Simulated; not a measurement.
For L1₂ (Cu3Au-type) Pt₃Co, PBE-D4 (PAW) gives:

```
Item                         Value
------------------  --------------
lattice constant a         3.849 Å
bulk modulus               249 GPa
Co site moment             1.96 μB
```

Q: What does HSE06 (PAW) give for the same quantities?

A: 
- lattice constant a: 3.880 Å (grows by 0.8 %)
- bulk modulus: 230 GPa (decreases by 7.6 %)
- Co site moment: 2.49 μB (grows by 0.53 μB)

Changes are worked out from the printed values.

Unless a cell is named, each level is at its own relaxed cell (PBE-D4 14.25, HSE06 14.60 Å³/atom).

Levels without +SOC leave out spin–orbit coupling, which shifts energies and cells of such heavy elements.

Spin-polarised runs: PBE-D4 (parallel moments), HSE06 (parallel moments).

The program's density-functional and Hartree–Fock values are scalar-relativistic unless marked +SOC, with PAW data made under PBE.
